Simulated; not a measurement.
# Fe4N (space group Pm-3m, No. 221; ferromagnetic; a cell from a computed database, its experimental status unchecked)

```cif
data_Fe4N
_chemical_formula_sum 'Fe4 N1'
_space_group_name_H-M_alt 'P 1'
_space_group_IT_number 1
_cell_length_a 3.68952
_cell_length_b 3.68952
_cell_length_c 3.68952
_cell_angle_alpha 90.000
_cell_angle_beta 90.000
_cell_angle_gamma 90.000
loop_
_space_group_symop_operation_xyz
  'x, y, z'
loop_
_atom_site_label
_atom_site_type_symbol
_atom_site_fract_x
_atom_site_fract_y
_atom_site_fract_z
_atom_site_occupancy
Fe1 Fe 0.00000 0.50000 0.50000 1
Fe2 Fe 0.50000 0.00000 0.50000 1
Fe3 Fe 0.50000 0.50000 0.00000 1
Fe4 Fe 0.00000 0.00000 0.00000 1
N1 N 0.50000 0.50000 0.50000 1
```

Calculations: PBEsol, scalar-relativistic without spin-orbit coupling. k-mesh 13×13×13 (Γ-centred); smearing 0.05 eV (Fermi–Dirac).

```yaml
volume_per_atom: 10.04 Å³
density: 7.85 g/cm³
band_gap: zero
magnetic_state: ferromagnetic
total_energy: -3634.872 eV/atom (σ→0; compares only within this code and set-up)
```

The magnetic state is the one reached from the starting moments; the real material's order can differ, and small cells can't hold many antiferromagnetic ones. Stability against distortions was not tested.
